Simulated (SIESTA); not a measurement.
Input and output of a relaxation of the atoms for the (110) slab of CdS (cut from a parent of space group no. 216; 20 atoms in the cell) (SIESTA).

Method of the run: GGA PBE, numerical atomic orbitals DZP, PseudoDojo PBE standard norm-conserving potentials (rewritten from UPF to PSML) run with SIESTA.

The change in words: slab ten layers deep, with 20 atoms in the cell; MD.TypeOfRun: default → FIRE; MD.Steps: default → 40; MD.MaxForceTol: default → 0.02 eV/Ang. Reference geometry:
```xyz
8
Lattice="5.7909 0.0000 0.0000 0.0000 4.0948 0.0000 0.0000 0.0000 20.1421" Properties=species:S:1:pos:R:3 pbc="T T T"
Cd     0.0000     1.0237     9.0474
Cd     2.8954     3.0711     7.0000
Cd     0.0000     1.0237    13.1421
Cd     2.8954     3.0711    11.0948
S      1.4477     1.0237     7.0000
S      4.3432     3.0711     9.0474
S      1.4477     1.0237    11.0948
S      4.3432     3.0711    13.1421
```

Reference input (self-consistent single point, DFT, GGA PBE, numerical atomic orbitals DZP, PseudoDojo PBE standard norm-conserving potentials (rewritten from UPF to PSML)): XC.functional = GGA; XC.authors = PBE; potentials = PseudoDojo PBE standard; PAO.BasisSize = DZP; PAO.EnergyShift = 0.01 Ry; MeshCutoff = 300 Ry; kgrid.MonkhorstPack = 4 6 1; OccupationFunction = FD; ElectronicTemperature = 0.02 eV; MaxSCFIterations = 150; SCF.Mixer.Method = Broyden; SCF.Mixer.Weight = 0.2. This run's input differs from it in these lines:

```diff
@@ -4,3 +4,3 @@
 
-NumberOfAtoms                8
+NumberOfAtoms                20
 NumberOfSpecies              2
@@ -14,3 +14,3 @@
      0.000000000    7.738022189    0.000000000
-     0.000000000    0.000000000   38.063037457
+     0.000000000    0.000000000   61.277149378
 %endblock LatticeVectors
@@ -18,10 +18,22 @@
 %block AtomicCoordinatesAndAtomicSpecies
-     0.000000000    1.023696250    9.047404742  1
-     2.895450000    3.071088750    7.000001375  1
-     0.000000000    1.023696250   13.142090625  1
-     2.895450000    3.071088750   11.094787968  1
-     1.447725000    1.023696250    7.000001375  2
-     4.343175000    3.071088750    9.047404742  2
-     1.447725000    1.023696250   11.094787968  2
-     4.343175000    3.071088750   13.142090625  2
+     0.000000000    1.023696250    9.047406953  1
+     2.895450000    3.071088750    6.999999574  1
+     0.000000000    1.023696250   13.142092005  1
+     2.895450000    3.071088750   11.094814332  1
+     0.000000000    1.023696250   17.236874337  1
+     2.895450000    3.071088750   15.189466958  1
+     0.000000000    1.023696250   21.331656668  1
+     2.895450000    3.071088750   19.284281715  1
+     0.000000000    1.023696250   25.426471426  1
+     2.895450000    3.071088750   23.379064047  1
+     1.447725000    1.023696250    6.999999574  2
+     4.343175000    3.071088750    9.047406953  2
+     1.447725000    1.023696250   11.094814332  2
+     4.343175000    3.071088750   13.142092005  2
+     1.447725000    1.023696250   15.189466958  2
+     4.343175000    3.071088750   17.236874337  2
+     1.447725000    1.023696250   19.284281715  2
+     4.343175000    3.071088750   21.331656668  2
+     1.447725000    1.023696250   23.379064047  2
+     4.343175000    3.071088750   25.426471426  2
 %endblock AtomicCoordinatesAndAtomicSpecies
@@ -47,2 +59,5 @@
 Diag.ParallelOverK           true
+MD.TypeOfRun                 FIRE
+MD.Steps                     40
+MD.MaxForceTol               0.02 eV/Ang
 WriteForces                  true
```

Output, abridged:

```
        iscf     Eharris(eV)        E_KS(eV)     FreeEng(eV)     dDmax    Ef(eV) dHmax(eV)
   scf:    1   -50594.906765   -50664.934413   -50664.934413  1.545941 -2.990037 12.659466
   scf:    2   -50708.117491   -50689.082446   -50689.082446  0.227963 -3.028758  6.443477
   scf:    3   -50699.555917   -50696.232282   -50696.232282  0.210940 -3.593735  0.708712
   scf:    4   -50696.317806   -50696.280653   -50696.280653  0.015166 -3.373436  0.495178
   scf:    5   -50696.335200   -50696.317716   -50696.317716  0.035743 -3.508884  0.081212
   scf:    6   -50696.320516   -50696.319363   -50696.319363  0.004657 -3.523415  0.028055
   scf:    7   -50696.319946   -50696.319670   -50696.319670  0.002991 -3.533308  0.011126
   scf:    8   -50696.319894   -50696.319797   -50696.319797  0.002266 -3.539923  0.007907
   scf:    9   -50696.319816   -50696.319811   -50696.319811  0.000482 -3.538989  0.002487
   scf:   10   -50696.319813   -50696.319813   -50696.319813  0.000127 -3.539777  0.000772
   scf:   11   -50696.319813   -50696.319813   -50696.319813  0.000030 -3.539814  0.000528
SCF Convergence by DM+H criterion
max |DM_out - DM_in|         :     0.0000299307
max |H_out - H_in|      (eV) :     0.0005280987
SCF cycle converged after 11 iterations

Using DM_out to compute the final energy and forces

siesta: E_KS(eV) =           -50696.3198

siesta: E_KS - E_eggbox =    -50696.3198

siesta: Atomic forces (eV/Ang):
     1    0.265444   -0.000000   -0.105751
   [... lines left out ...]
outcell: Cell volume (Ang**3)        :    768.9124
        iscf     Eharris(eV)        E_KS(eV)     FreeEng(eV)     dDmax    Ef(eV) dHmax(eV)
siesta: FreeEng =    -50697.174300
siesta: Cell volume =        768.912384 Ang**3
siesta:           2.27830158          2.11489636  kBar
   [... lines left out ...]
     1     0.261626   19.738374  Cd
     2     0.356394   19.643606  Cd
     3     0.299047   19.700953  Cd
     4     0.290374   19.709626  Cd
     5     0.298506   19.701494  Cd
     6     0.298506   19.701494  Cd
     7     0.290374   19.709626  Cd
     8     0.299047   19.700953  Cd
     9     0.356394   19.643606  Cd
    10     0.261627   19.738373  Cd
    11    -0.325754    6.325754  S
    12    -0.290503    6.290503  S
    13    -0.292990    6.292990  S
    14    -0.297957    6.297957  S
    15    -0.298744    6.298744  S
    16    -0.298744    6.298744  S
    17    -0.297957    6.297957  S
    18    -0.292990    6.292990  S
    19    -0.290503    6.290503  S
    20    -0.325754    6.325754  S
 Total     0.000000

siesta: Electric dipole (a.u.)  =   -0.000000   -0.000000    0.000014
siesta: Electric dipole (Debye) =   -0.000000   -0.000000    0.000034
```

The relaxation ended unconverged. 

The starting cell has typed, rounded lattice constants, without a prior relaxation at this level. The slab is cut from that crystal, and its faces start unrelaxed. Its lattice was rescaled by up to half a per cent. Values carry the incompleteness of an atom-centred basis.

Cost on one core of a shared machine: roughly 10 min.
